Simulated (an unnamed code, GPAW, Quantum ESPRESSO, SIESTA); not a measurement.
## One structure in several programs: WS2 (P6_3/mmc, 6 atoms in the cell)

Self-consistent single point.

```yaml
crystal:
  lattice:
    - [3.23485, 0.00000, 0.00000]
    - [-1.61742, 2.80146, 0.00000]
    - [0.00000, 0.00000, 13.18464]
  atoms:
    - { symbol: W, position: [0.33333, 0.66667, 0.25000] }
    - { symbol: W, position: [0.66667, 0.33333, 0.75000] }
    - { symbol: S, position: [0.33333, 0.66667, 0.62980] }
    - { symbol: S, position: [0.66667, 0.33333, 0.37020] }
    - { symbol: S, position: [0.66667, 0.33333, 0.12980] }
    - { symbol: S, position: [0.33333, 0.66667, 0.87020] }
```

Shared settings, as the unnamed code writes them: kpoints.mp_grid.grid = 8 8 2; scf.occupations.method = fixed. Potentials and cutoffs stand in the table.

```tsv
code	model	pressure (GPa)	largest force (eV/Å)	cutoff
SIESTA	GGA PBE+U, numerical atomic orbitals DZP, PseudoDojo PBE standard norm-conserving potentials (rewritten from UPF to PSML)	-3.66	0.184	grid 350 Ry
unnamed code	PBE+U, PAW files	-4.09	0.545	420 eV
Quantum ESPRESSO	PBE+U, PseudoDojo standard norm-conserving (PBE) pseudopotentials	-4.04	0.539	75 Ry
GPAW	PBE+U, GPAW PAW datasets PBE (gpaw-data 1.0.1)	1.13	0.280	600 eV
```

Hubbard term: [{species: W, l: d, u_eff: 6.0}] eV.

On the unnamed code's run: spin-orbit coupling is off. Spin polarisation is off. The U value is a test value, and with U on an open shell several self-consistent states can exist.

The spread over the programs that give each value: pressure within 5.22 GPa; largest force within 0.361 eV/Å.

SIESTA uses small atom-centred bases, whose incompleteness enters pressures, forces and empty levels differently from a plane-wave cutoff. The unnamed code's pressure is given at a fixed set of plane waves, as the other plane-wave codes print theirs; with its correction for the finite basis it is -4.05 GPa. The same U acts on different projectors in each program, which moves gaps, moments and pressures. In the pressure, GPAW (by 5.18) lies more than 1 GPa from the median of the plane-wave programs. In the force vectors, SIESTA (by 0.356) and GPAW (by 0.259) lie more than 0.08 eV/Å from the median of the plane-wave programs.

This mesh misses zone-boundary points where a band edge of such crystals can lie, so no gaps are given.

The starting cell comes from a database of computed structures (which also holds hypothetical and non-ambient phases and stackings), without a prior relaxation at this level. Its lattice was rescaled by a random factor within 2.5 % of one.

Keys are those of the unnamed code.
